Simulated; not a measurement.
CdTe under load (space group I-4m2), r2SCAN with spin-orbit coupling, rigid bands. Condition of this run: biaxial stress xx = yy = 2 GPa (compression positive) (the target of the relaxation). Band gap 0.84 eV, N_c = 7.08e17 cm⁻³ and N_v = 3.39e18 cm⁻³ at 300 K, conductivity masses along x (a = (0.00, 3.13, 3.47) Å; b = (3.13, 0.00, 3.47) Å; c = (3.13, 3.13, 0.00) Å) of 0.0944 mₑ (electrons) and 0.238 mₑ (holes). Take k_BT = 0.02585 eV.

Q: A film of it is 5 nm thick, with its normal along the direction named. Estimate the confinement energies in an infinite well.

A: ħ²π²/(2m t²) = 0.376 eV·nm²/(m/mₑ × t²) gives 159 meV for electrons and 63.2 meV for holes, so the gap would widen to about 1.06 eV. Finite barriers and nonparabolic bands lower this, and with several valleys or bands the heaviest mass along the normal sets the lowest level, not this average.

Q: Find the intrinsic carrier density and the intrinsic Fermi level.

A: n_i = √(N_c N_v) exp(−E_g/2k_BT) = 1.55e18 × exp(−16.25) = 1.4e11 cm⁻³. The level lies (k_BT/2) ln(N_v/N_c) = 20 meV from mid-gap (positive towards the conduction band). Each 0.1 eV added to the gap lowers n_i by a factor of 6.9.

Q: What thermal injection velocity √(2k_BT/πm) limits a ballistic channel along the direction named?

A: 1.75e7 cm/s for electrons and 1.10e7 cm/s for holes, a ratio of √(m_h/m_e) = 1.59, for dilute carriers.

Rigid bands with the computed gap; masses take one relaxation time for all states.
